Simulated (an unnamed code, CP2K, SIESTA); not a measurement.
One structure in several programs: CaClF (P4/nmm, 6 atoms in the cell)

Band-structure calculation.

```xyz
6
Lattice="3.8707 0.0000 0.0000 0.0000 3.8707 0.0000 0.0000 0.0000 6.8324" Properties=species:S:1:pos:R:3 pbc="T T T"
Ca     0.0000     1.9353     5.4989
Ca     1.9353     0.0000     1.3335
Cl     1.9353     0.0000     4.4076
Cl     0.0000     1.9353     2.4248
F      1.9353     1.9353     0.0000
F      0.0000     0.0000     0.0000
```

Shared settings, as the unnamed code writes them: kpoints.mp_grid.grid = 7 7 4; scf.occupations.method = fermi_dirac; scf.occupations.width = 0.05 eV. Potentials and cutoffs stand in the table.

```csv
code,model,gap along the path (eV),smallest direct gap (eV),cutoff
SIESTA,"LDA PW92, numerical atomic orbitals TZP, PseudoDojo LDA standard norm-conserving potentials (rewritten from UPF to PSML)",5.78,5.82,grid 300 Ry
CP2K,"LDA (Pade form), GPW, DZVP-MOLOPT-SR-GTH basis, GTH-PADE potentials (GTH_POTENTIALS)",5.65,5.65,grid 550 Ry
unnamed code,"LDA (PW92), default PAW files made with PBE",5.41,5.41,420 eV
```

The spread over the programs that give each value: gap along the path within 0.37 eV; smallest direct gap within 0.41 eV.

SIESTA and CP2K use small atom-centred bases, whose incompleteness enters pressures, forces and empty levels differently from a plane-wave cutoff.

The starting cell comes from a database of computed structures (which also holds hypothetical and non-ambient phases and stackings), without a prior relaxation at this level. Its lattice was rescaled by a random factor within 2.5 % of one.

Left out of this page: Quantum ESPRESSO and FLEUR (not drawn, or without a comparable value).

Keys are those of the unnamed code.
